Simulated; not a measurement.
rock salt NaCl, (001) cell, on its own PBE lattice.

```xyz
4
Lattice="4.0285 0.0000 0.0000 0.0000 4.0285 0.0000 0.0000 0.0000 5.6972" Properties=species:S:1:pos:R:3 pbc="T T T"
Na     0.0000     0.0000     0.0000
Cl     2.0143     2.0143     0.0000
Na     2.0143     2.0143     2.8486
Cl     0.0000     0.0000     2.8486
```

Methods: PBE (plane waves to 420 eV, PAW); r2SCAN (plane waves to 500 eV, PAW); PBE with spin-orbit coupling (plane waves to 420 eV, PAW); HSE06 (plane waves to 420 eV, PAW); HSE06 with spin-orbit coupling (plane waves to 420 eV, PAW). Geometries and values that name no level are of the first. Values not marked SOC have no spin–orbit coupling; PBE gaps are too small against experiment. Its k-point mesh 8×8×6, Fermi–Dirac width 0.01 eV. HSE06 ran on meshes of its own (5×5×4, 4×4×3); its edges and gaps are taken over the mesh and over extra points off it, mostly where PBE has its edges.

All levels ran on one geometry.

```csv
level,mesh,gap (eV),valence edge over the mean potential (eV),conduction edge (eV)
PBE,8×8×6,4.99,-1.15,3.85
r2SCAN,8×8×6,5.78,-1.57,4.20
HSE06,5×5×4,[?],[?],[?]
PBE+SOC,8×8×6,4.95,-1.10,3.85
HSE06+SOC,4×4×3,[?],[?],[?]
```

### Question
What belongs in the gaps?

### Answer

- HSE06, gap (eV): 6.36
- HSE06, valence edge over the mean potential (eV): -2.14
- HSE06, conduction edge (eV): 4.22
- HSE06+SOC, gap (eV): 6.31
- HSE06+SOC, valence edge over the mean potential (eV): -2.09
- HSE06+SOC, conduction edge (eV): 4.22
